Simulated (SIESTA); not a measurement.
# Several settings converged on a (001) slab of AgF (cut from a parent of space group no. 225; 8 atoms in the cell)

```xyz
8
Lattice="3.4698 0.0000 0.0000 -3.4698 3.4698 0.0000 0.0000 0.0000 21.3605" Properties=species:S:1:pos:R:3 pbc="T T T"
Ag     0.0000     0.0000     9.4535
Ag     1.7349     1.7349     7.0000
Ag     0.0000     0.0000    14.3605
Ag     1.7349     1.7349    11.9070
F      1.7349     1.7349     9.4535
F      0.0000     0.0000     7.0000
F      1.7349     1.7349    14.3605
F      0.0000     0.0000    11.9070
```

Base method: GGA PBEsol, numerical atomic orbitals DZP, PseudoDojo PBEsol standard norm-conserving potentials (rewritten from UPF to PSML) (SIESTA).

Base settings: XC.functional = GGA; XC.authors = PBEsol; potentials = PseudoDojo PBEsol standard; PAO.BasisSize = DZP; PAO.EnergyShift = 0.005 Ry; MeshCutoff = 300 Ry; kgrid.MonkhorstPack = 6 6 1; OccupationFunction = MP; OccupationMPOrder = 0; ElectronicTemperature = 100 meV.

Core times come from one kind of shared machine, to one figure; runs under 30 s give none.

**The vacuum**

The mesh stays at the base's, so the ladder's end is converged at best in this setting alone.

Only quantities that move along the ladder and can be compared are tabulated; forces are left out, as grid noise moves with the cell.

| vacuum between outermost atoms (Å) | free energy less the last step's (meV/atom) | core time / last (rough) |
|---|---|---|
| 3.0 | -72.17 | – |
| 4.0 | -19.89 | 0.6 |
| 5.0 | -3.30 | 1.0 |
| 6.0 | -0.35 | 0.5 |
| 7.0 | -0.06 | 0.9 |
| 10.0 | 0.05 | 1.0 |
| 14.0 | 0.00 | 0.5 |
| 20.0 | -0.02 | 0.7 |
| 30.0 | 0.00 | 1 |

Smallest vacuum between outermost atoms (Å) that holds the free energy within 5 meV/atom of the last step, with all finer ones: 5.0; the step before is off by 20 meV/atom.

**The k-point mesh**

Only quantities that move along the ladder and can be compared are tabulated.

| kgrid.MonkhorstPack | free energy less the last step's (meV/atom) | largest difference of a force vector from the last step's (eV/Å) | core time / last (rough) |
|---|---|---|---|
| 3 3 1 | 8.49 | 0.019 | 0.4 |
| 4 4 1 | -1.22 | 0.006 | 0.2 |
| 5 5 1 | -0.47 | 0.006 | 0.3 |
| 6 6 1 | -0.87 | 0.003 | 0.2 |
| 8 8 1 | -0.17 | 0.003 | 0.4 |
| 11 11 1 | 0.06 | 0.001 | 0.3 |
| 16 16 1 | -0.01 | 0.000 | 0.3 |
| 21 21 1 | 0.00 | 0.000 | 0.4 |
| 29 29 1 | 0.00 | 0.000 | 0.6 |
| 34 34 1 | 0.00 | 0.000 | 1 |

Coarsest kgrid.MonkhorstPack that holds the forces within 0.005 eV/Å of the last step, with all finer ones: 6 6 1, at about 0.2 of the last step's time; the step before is off by 0.006 eV/Å.

Coarsest kgrid.MonkhorstPack that holds the free energy within 2 meV/atom of the last step, with all finer ones: 4 4 1, at about 0.2 of the last step's time; the step before is off by 8.5 meV/atom.

**The cutoff of the real-space grid**

The mesh stays at the base's, so the ladder's end is converged at best in this setting alone.

Only quantities that move along the ladder and can be compared are tabulated.

```tsv
MeshCutoff	free energy less the last step's (meV/atom)	largest difference of a force vector from the last step's (eV/Å)	core time / last (rough)
150 Ry (196 Ry used)	-4.76	0.020	–
210 Ry (215 Ry used)	-4.16	0.008	0.3
255 Ry (294 Ry used)	-1.32	0.008	–
300 Ry (343 Ry used)	-0.91	0.007	0.4
360 Ry (412 Ry used)	-0.51	0.008	0.9
450 Ry (562 Ry used)	-0.05	0.008	0.7
600 Ry (619 Ry used)	0.00	0.000	1
```

Coarsest MeshCutoff that holds the free energy within 2 meV/atom of the last step, with all finer ones: 255 Ry (294 Ry used); the step before is off by 4.2 meV/atom.

Coarsest MeshCutoff that holds the forces within 0.01 eV/Å: not settled: the last two steps still differ by 0.008 eV/Å, over half the tolerance, so the ladder does not show it.

Two neighbours can agree and both be off: 150 Ry and 210 Ry differ by 0.60 meV/atom in the free energy, yet lie 4.76 and 4.16 meV/atom from the last step.

On the base run: the starting cell comes from a database of computed structures (which also holds hypothetical and non-ambient phases and stackings), without a prior relaxation at this level. The slab is cut from that crystal, and its faces are unrelaxed. Its lattice was rescaled by up to half a per cent. Spin polarisation is off, though cut faces can carry moments; the slab shows no gap, though AgF is an insulator: semilocal functionals such as PBEsol underestimate gaps and can close them. Values carry the incompleteness of an atom-centred basis.

Left out of this page: 1 run of the series outside the window shown, repeating another row's setting, or not comparable.
